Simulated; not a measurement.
# InP: response to strain

Start from InP in the wurtzite structure (space group P6_3mc, No. 186; a = 4.149 Å, c = 6.810 Å; a model cell, its experimental status unchecked). Axes: x lies along a and z along c of the hexagonal cell.

Strains are applied to the cell and any free atomic positions relax; under biaxial strain the out-of-plane vector relaxes too.

Level of theory: Kohn–Sham DFT with the PBEsol functional, run with PAW and 420 eV plane waves, without spin-orbit coupling.

```csv
case,band gap,electron mass,volume per atom
base,0.64 eV,"0.050 mₑ along c, 0.055 mₑ across (at Γ)",25.38 Å³
"biaxial strain −4.15 %, plane normal [001], relaxed out of plane",0.53 eV,"0.055 mₑ out of plane, 0.065 mₑ in plane (at Γ)",23.90 Å³
"biaxial strain +0.69 %, plane normal [001], relaxed out of plane",0.61 eV,"0.047 mₑ out of plane, 0.051 mₑ in plane (at Γ)",25.63 Å³
"biaxial strain +3.58 %, plane normal [001], relaxed out of plane",0.30 eV,"0.026 mₑ out of plane, 0.036 mₑ in plane (at Γ)",26.71 Å³
isotropic strain −3.98 %,1.30 eV,"0.084 mₑ along c, 0.11 mₑ across (at Γ)",22.47 Å³
isotropic strain −2.49 %,1.05 eV,"0.072 mₑ along c, 0.086 mₑ across (at Γ)",23.53 Å³
isotropic strain −1.11 %,…,…,24.54 Å³
uniaxial strain ε_zz = −2.52 %,0.81 eV,"0.059 mₑ along z, 0.067 mₑ across (at Γ)",24.74 Å³
uniaxial strain ε_zz = +2.47 %,0.41 eV,0.041 mₑ (at Γ),26.00 Å³
tensor shear ε_xy = +2.16 %,0.51 eV,–,25.36 Å³
```

Q: Complete the table.

A: 
- isotropic strain −1.11 %, band gap: 0.82 eV
- isotropic strain −1.11 %, electron mass: 0.060 mₑ along c, 0.069 mₑ across (at Γ)

Masses are band curvatures over ±0.01 Å⁻¹ around the edge. No phonon test of stability was made. This is not the structure that InP has at room temperature and ambient pressure.
